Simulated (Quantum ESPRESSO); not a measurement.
# Worked example: self-consistent single point of Cu2SO5 (C2/m, 16 atoms in the cell) in Quantum ESPRESSO

Level of theory: LDA (PZ), PSlibrary PAW (LDA) pseudopotentials (plane waves; Quantum ESPRESSO 7.5).

This input was run:

```fortran
&CONTROL
  calculation = 'scf',
  prefix = 'pwscf',
  outdir = './tmp',
  pseudo_dir = './',
  tprnfor = .true.,
  tstress = .true.,
/
&SYSTEM
  ibrav = 0,
  nat = 16,
  ntyp = 3,
  ecutwfc = 55,
  ecutrho = 385,
  occupations = 'smearing',
  smearing = 'fd',
  degauss = 0.0073499,
  nspin = 2,
  starting_magnetization(1) = 0.091,
/
&ELECTRONS
  conv_thr = 1.0e-11,
  mixing_beta = 0.4,
/
ATOMIC_SPECIES
Cu    63.5460  Cu.pz-dn-kjpaw_psl.1.0.0.UPF
S     32.0600  S.pz-n-kjpaw_psl.1.0.0.UPF
O     15.9990  O.pz-n-kjpaw_psl.1.0.0.UPF
ATOMIC_POSITIONS {crystal}
Cu    0.068560000    0.068560000    0.219920000
Cu    0.931440000    0.931440000    0.780080000
Cu    0.500000000    0.000000000    0.000000000
Cu    0.000000000    0.500000000    0.000000000
S     0.601580000    0.601580000    0.315840000
S     0.398420000    0.398420000    0.684160000
O     0.318430000    0.702670000    0.748560000
O     0.681570000    0.297330000    0.251440000
O     0.297330000    0.681570000    0.251440000
O     0.702670000    0.318430000    0.748560000
O     0.150810000    0.150810000    0.023740000
O     0.849190000    0.849190000    0.976260000
O     0.299450000    0.299450000    0.780700000
O     0.700550000    0.700550000    0.219300000
O     0.705930000    0.705930000    0.542150000
O     0.294070000    0.294070000    0.457850000
K_POINTS {automatic}
4 4 3  0 0 0
CELL_PARAMETERS {angstrom}
   4.666050000    -3.135895000     0.000000000
   4.666050000     3.135895000     0.000000000
  -4.047319000     0.000000000     6.456685000
```

Output, abridged:

```
     file Cu.pz-dn-kjpaw_psl.1.0.0.UPF: wavefunction(s)  4S 3D renormalized
     file S.pz-n-kjpaw_psl.1.0.0.UPF: wavefunction(s)  3S 3P renormalized
     file O.pz-n-kjpaw_psl.1.0.0.UPF: wavefunction(s)  2S 2P renormalized
     Message from routine setup:
     using ibrav=0 with symmetry is DISCOURAGED, use correct ibrav instead
     G-vector sticks info
     --------------------
     sticks:   dense  smooth     PW     G-vecs:    dense   smooth      PW
     Sum        3203    1819    513               162657    70169   10519

     bravais-lattice index     =            0
     lattice parameter (alat)  =      10.6239  a.u.
     unit-cell volume          =    1275.1084 (a.u.)^3
     number of atoms/cell      =           16
     number of atomic types    =            3
     number of electrons       =       116.00
     number of Kohn-Sham states=           70
     kinetic-energy cutoff     =      55.0000  Ry
     charge density cutoff     =     385.0000  Ry
     scf convergence threshold =      1.0E-11
     mixing beta               =       0.4000
     number of iterations used =            8  plain     mixing
     Exchange-correlation= SLA  PZ   NOGX NOGC
                           (   1   1   0   0   0   0   0)

     crystal axes: (cart. coord. in units of alat)
               a(1) = (   0.829976  -0.557799   0.000000 )
               a(2) = (   0.829976   0.557799   0.000000 )
               a(3) = (  -0.719919   0.000000   1.148486 )

     reciprocal axes: (cart. coord. in units 2 pi/alat)
               b(1) = (  0.602427 -0.896380  0.377626 )
               b(2) = (  0.602427  0.896380  0.377626 )
               b(3) = ( -0.000000  0.000000  0.870711 )

     ./Cu.pz-dn-kjpaw_psl.1.0.0.UPF
     Pseudo is Projector augmented-wave + core cor, Zval = 11.0
     Shape of augmentation charge: PSQ
     Using radial grid of 1199 points,  6 beta functions with:
     Q(r) pseudized with 0 coefficients

   [... lines left out ...]
        k(    5) = (   0.1506067   0.2240951  -0.1958305), wk =   0.0833333
        k(    6) = (  -0.3012135  -0.4481901  -0.1888132), wk =   0.0416667
        k(    7) = (  -0.3012135  -0.4481901   0.1014240), wk =   0.0833333
        k(    8) = (   0.3012135   0.0000000   0.1888132), wk =   0.0416667
        k(    9) = (   0.3012135   0.0000000   0.4790503), wk =   0.0416667
        k(   10) = (   0.3012135   0.0000000  -0.1014240), wk =   0.0416667
        k(   11) = (  -0.1506067  -0.6722852  -0.0944066), wk =   0.0833333
        k(   12) = (  -0.1506067  -0.6722852   0.1958305), wk =   0.0833333
        k(   13) = (  -0.1506067  -0.6722852  -0.3846437), wk =   0.0833333
        k(   14) = (   0.0000000  -0.4481901   0.0000000), wk =   0.0416667
        k(   15) = (   0.0000000  -0.4481901   0.2902371), wk =   0.0833333
        k(   16) = (  -0.6024270   0.0000000  -0.3776263), wk =   0.0208333
        k(   17) = (  -0.6024270   0.0000000  -0.0873892), wk =   0.0416667

     Dense  grid:   162657 G-vectors     FFT dimensions: (  72,  72,  90)

     Smooth grid:    70169 G-vectors     FFT dimensions: (  54,  54,  72)

     Initial potential from superposition of free atoms

     starting charge     115.9993, renormalised to     116.0000
     Self-consistent Calculation

     iteration #  1     ecut=    55.00 Ry     beta= 0.40
     Davidson diagonalization with overlap
     ethr =  1.00E-02,  avg # of iterations =  4.5

     total energy              =   -1364.44733071 Ry
     estimated scf accuracy    <       4.70540387 Ry

     total magnetization       =     3.22 Bohr mag/cell
     absolute magnetization    =     3.23 Bohr mag/cell

     iteration #  2     ecut=    55.00 Ry     beta= 0.40
     Davidson diagonalization with overlap
     ethr =  4.06E-03,  avg # of iterations =  4.5

     total energy              =   -1365.74360398 Ry
     estimated scf accuracy    <       1.49954866 Ry

     total magnetization       =     1.28 Bohr mag/cell
     absolute magnetization    =     1.59 Bohr mag/cell

     iteration #  3     ecut=    55.00 Ry     beta= 0.40
     Davidson diagonalization with overlap
     ethr =  1.29E-03,  avg # of iterations =  4.6

     total energy              =   -1366.21482261 Ry
     estimated scf accuracy    <       2.03840287 Ry

   [... lines left out ...]
     Davidson diagonalization with overlap
     ethr =  1.00E-13,  avg # of iterations =  1.0

     Magnetic moment per site  (integrated on atomic sphere of radius R)
     atom   1 (R=0.138)  charge=  8.3593  magn=  0.2831
     atom   2 (R=0.138)  charge=  8.3593  magn=  0.2831
     atom   3 (R=0.138)  charge=  8.3461  magn= -0.0110
     atom   4 (R=0.138)  charge=  8.3461  magn= -0.0110
     atom   5 (R=0.107)  charge=  1.2295  magn=  0.0012
     atom   6 (R=0.107)  charge=  1.2295  magn=  0.0012
     atom   7 (R=0.107)  charge=  3.9486  magn=  0.0129
     atom   8 (R=0.107)  charge=  3.9486  magn=  0.0129
     atom   9 (R=0.107)  charge=  3.9486  magn=  0.0129
     atom  10 (R=0.107)  charge=  3.9486  magn=  0.0129
     atom  11 (R=0.107)  charge=  3.8494  magn=  0.0774
     atom  12 (R=0.107)  charge=  3.8494  magn=  0.0774
     atom  13 (R=0.107)  charge=  3.9583  magn=  0.0002
     atom  14 (R=0.107)  charge=  3.9583  magn=  0.0002
     atom  15 (R=0.107)  charge=  3.9737  magn=  0.0115
     atom  16 (R=0.107)  charge=  3.9737  magn=  0.0115
     End of self-consistent calculation

 ------ SPIN UP ------------

          k = 0.0000 0.0000 0.0000 (  8769 PWs)   bands (ev):

   -19.0094 -18.8706 -14.7347 -14.7085 -14.6829 -14.6676 -14.4777 -14.4755
   -13.1792 -12.4937  -5.2507  -4.8296  -3.2471  -2.9667  -2.5678  -2.5426
    -2.3990  -1.8820  -0.7475  -0.4420  -0.1470  -0.0674  -0.0553   0.0904
     0.5623   0.5827   0.7915   1.0077   1.0255   1.2265   1.2344   1.6578
     1.8974   2.2428   2.2576   2.5035   2.8544   2.9878   3.3354   3.3438
     3.3489   3.3744   3.5233   3.5554   3.5828   3.7368   3.8035   3.9213
     3.9892   4.1680   4.2914   4.3195   4.4185   4.4579   4.6576   4.6755
     4.9299   5.1978   5.5912   5.8744   8.8222  11.3552  11.4499  12.0488
    12.2699  12.3786  12.7269  12.7456  13.5506  13.6515

          k = 0.0000 0.0000 0.2902 (  8784 PWs)   bands (ev):

   -18.9840 -18.8961 -14.7910 -14.6819 -14.6724 -14.6688 -14.4907 -14.4644
   -13.1423 -12.4924  -5.2562  -4.9954  -3.1268  -2.9171  -2.7041  -2.4623
    -2.2240  -1.9774  -0.8395  -0.4481  -0.1118  -0.0179   0.0389   0.0807
     0.6164   0.6334   0.7938   0.9382   1.2883   1.3113   1.3134   1.5302
     1.7210   1.8349   2.0889   2.6350   2.7812   3.0177   3.1988   3.3237
     3.3888   3.5126   3.5230   3.6133   3.7502   3.8136   3.8488   3.8780
     3.9441   4.1265   4.2783   4.3194   4.4186   4.4322   4.6594   4.6697
     5.0119   5.1896   5.4509   5.7776   9.5279  10.6439  11.7165  12.0560
    12.0836  12.2223  12.7494  12.8414  13.5810  13.8685

   [... 15 blocks of this kind left out ...]

 ------ SPIN DOWN ----------

          k = 0.0000 0.0000 0.0000 (  8769 PWs)   bands (ev):

   -18.9969 -18.8581 -14.7130 -14.6879 -14.6608 -14.6455 -14.4699 -14.4696
   -13.0379 -12.3398  -5.2255  -4.7976  -3.2311  -2.9267  -2.5512  -2.4994
    -2.3718  -1.8665  -0.6736  -0.4030  -0.0695  -0.0508  -0.0170   0.2102
     0.6123   0.7037   0.8665   1.0209   1.1645   1.2664   1.2715   1.7337
     1.9627   2.2798   2.3858   2.5456   2.8548   3.0555   3.4018   3.4023
     3.4109   3.4346   3.5759   3.5954   3.6642   3.8513   3.8787   4.0100
   [... lines left out ...]
     the Fermi energy is     5.5420 ev
!    total energy              =   -1366.45916349 Ry
     total magnetization       =     0.88 Bohr mag/cell
     absolute magnetization    =     0.98 Bohr mag/cell
   [... lines left out ...]
     atom    4 type  1   force =     0.00000000    0.00000000    0.00000000
     atom    5 type  2   force =     0.01026503    0.00000000   -0.00814930
     atom    6 type  2   force =    -0.01026503    0.00000000    0.00814930
     atom    7 type  3   force =     0.02209412    0.02703463    0.01811388
     atom    8 type  3   force =    -0.02209412   -0.02703463   -0.01811388
     atom    9 type  3   force =    -0.02209412    0.02703463   -0.01811388
     atom   10 type  3   force =     0.02209412   -0.02703463    0.01811388
     atom   11 type  3   force =     0.00914616    0.00000000   -0.00448008
     atom   12 type  3   force =    -0.00914616    0.00000000    0.00448008
     atom   13 type  3   force =    -0.02328155    0.00000000    0.01397582
     atom   14 type  3   force =     0.02328155    0.00000000   -0.01397582
     atom   15 type  3   force =     0.00636424    0.00000000    0.03703657
     atom   16 type  3   force =    -0.00636424   -0.00000000   -0.03703657

     Total force =     0.107824     Total SCF correction =     0.000001

          total   stress  (Ry/bohr**3)                   (kbar)     P=      -25.11
  -0.00016547   0.00000000  -0.00006765          -24.34        0.00       -9.95
  -0.00000000  -0.00016906  -0.00000000           -0.00      -24.87       -0.00
  -0.00006765   0.00000000  -0.00017750           -9.95        0.00      -26.11

   JOB DONE.
```

The run converged in 35 iterations.

The starting cell comes from a database of computed structures (which also holds hypothetical and non-ambient phases and stackings), without a prior relaxation at this level. The magnetic order is the one reached from the typed start; others were not searched systematically. The copper moments have largely collapsed in this run (0.28 μB on two sites, about zero on the other two), although each Cu(II) ion (d⁹) should carry one unpaired electron. This state, found with plain LDA and no Hubbard U, should not be taken as the compound's real magnetic state. Forces in this geometry exceed 1 eV/Å. The off-diagonal (shear) stress printed above should not be relied on, since the shear stress of such PAW runs has a known fault. The run gives no clean gap (levels at the Fermi energy touch, overlap or are partly filled at this smearing), which alone does not show that the compound is a metal.

Cost on one core of a shared machine: roughly 20 min.
